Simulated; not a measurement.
The reference is PbTiO3 in the cubic perovskite structure (space group Pm-3m, No. 221; a = 3.935 Å).

The values are results of r2SCAN, PAW, 500 eV (without spin-orbit coupling), not measurements.

Base values:

| Quantity | Value |
|---|---|
| Band gap | 1.92 eV |
| Smallest direct gap | 1.92 eV |
| Gap character | indirect, X → Γ |
| Pressure | 0.00 GPa |

Perturbation: every lattice vector is stretched by 0.43 %; the atoms relax in the strained cell.

**Question.** Predict the new energy relative to the base.

**Answer.** The energy grows by 1.2 meV/atom.

**Question.** How does this affect the band gap?

**Answer.** The band gap increases by 0.01 eV, from 1.92 eV to 1.93 eV.

**Question.** Estimate the effect on the smallest direct gap.

**Answer.** The smallest direct gap goes up by 0.02 eV to 1.94 eV.

**Question.** What does the calculation give for the gap character after the change?

**Answer.** The gap character is still indirect, X → Γ.

**Question.** Predict the new pressure.

**Answer.** The pressure goes from zero to -2.41 GPa.

Spin-orbit coupling, missing from the scalar runs, can matter with Pb. No phonon test of stability was made. The final runs are not spin-polarised. Many cubic perovskites are stable only at high temperature; tilts and polar distortions were not tested. This is not the structure that PbTiO3 has at room temperature and ambient pressure.
